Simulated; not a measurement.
## Ga(As,Sb): Ga8As3Sb5

A 32-atom cell of Ga(As,Sb) started in the zinc blende structure, site fractions As 0.375, Sb 0.625, short-range order -0.07 among the nearest mixed sites (0 is random, a negative value favours unlike neighbours), space group C2 at the end.

The mixing enthalpy is taken against the end members in the zinc blende type, relaxed in the same cell and mesh.

All values below come from PBE (plane waves to 420 eV, PAW). Scalar-relativistic, without spin–orbit coupling; with elements this heavy it can move edges by tenths of an eV. Its k-point mesh 3×3×3, Fermi–Dirac width 0.01 eV.

```
Quantity                                                                                               Result
----------------------------------------------------------  -------------------------------------------------
volume per atom                                                                                      27.55 Å³
Ga–Sb bonds                                                      2.672 Å on average, from 2.641 to 2.703 (40)
As–Ga bonds                                                      2.527 Å on average, from 2.502 to 2.553 (24)
mixing enthalpy per site of the mixed sublattice                                                       39 meV
departure of the mean lattice parameter from Vegard's line  under 0.15 %, inside the noise of the relaxations
PBE gap over the mesh and listed points off it                                            closed or nearly so
```

```yaml
crystal:
  lattice:
    - [-6.04247, 6.04064, 6.03960]
    - [6.04247, -6.03978, 6.03874]
    - [6.04247, 6.03978, -6.03874]
  atoms:
    - { symbol: Ga, position: [0.99960, 0.25086, 0.76017] }
    - { symbol: Ga, position: [0.99992, 0.49729, 0.49879] }
    - { symbol: Ga, position: [0.98650, 0.75125, 0.24870] }
    - { symbol: Ga, position: [0.23610, 0.00158, 0.75322] }
    - { symbol: Ga, position: [0.98733, 0.99678, 0.98592] }
    - { symbol: Ga, position: [0.26390, 0.26712, 0.51548] }
    - { symbol: Ga, position: [0.25357, 0.50433, 0.23891] }
    - { symbol: Ga, position: [0.51267, 0.74859, 0.75944] }
    - { symbol: Ga, position: [0.24643, 0.73533, 0.00075] }
    - { symbol: Ga, position: [0.51350, 0.01220, 0.51475] }
    - { symbol: Ga, position: [0.50008, 0.24887, 0.24737] }
    - { symbol: Ga, position: [0.73851, 0.48720, 0.75262] }
    - { symbol: Ga, position: [0.50040, 0.51057, 0.00126] }
    - { symbol: Ga, position: [0.76149, 0.76411, 0.49869] }
    - { symbol: Ga, position: [0.75379, 0.99028, 0.23755] }
    - { symbol: Ga, position: [0.74621, 0.23376, 0.98649] }
    - { symbol: As, position: [0.25000, 0.49586, 0.99586] }
    - { symbol: Sb, position: [0.25352, 0.75048, 0.75390] }
    - { symbol: Sb, position: [0.25000, 0.00419, 0.50419] }
    - { symbol: Sb, position: [0.49994, 0.25244, 0.99611] }
    - { symbol: Sb, position: [0.24648, 0.25038, 0.24696] }
    - { symbol: As, position: [0.50480, 0.50440, 0.75870] }
    - { symbol: Sb, position: [0.50637, 0.75311, 0.50297] }
    - { symbol: As, position: [0.75000, 0.99493, 0.99493] }
    - { symbol: Sb, position: [0.50369, 0.99596, 0.25028] }
    - { symbol: As, position: [0.75358, 0.24986, 0.75454] }
    - { symbol: Sb, position: [0.75000, 0.50405, 0.50405] }
    - { symbol: Sb, position: [0.99363, 0.74659, 0.99674] }
    - { symbol: As, position: [0.74642, 0.75095, 0.24628] }
    - { symbol: As, position: [0.99520, 0.00389, 0.74959] }
    - { symbol: Sb, position: [0.00006, 0.24617, 0.50250] }
    - { symbol: Sb, position: [0.99631, 0.49660, 0.24227] }
```
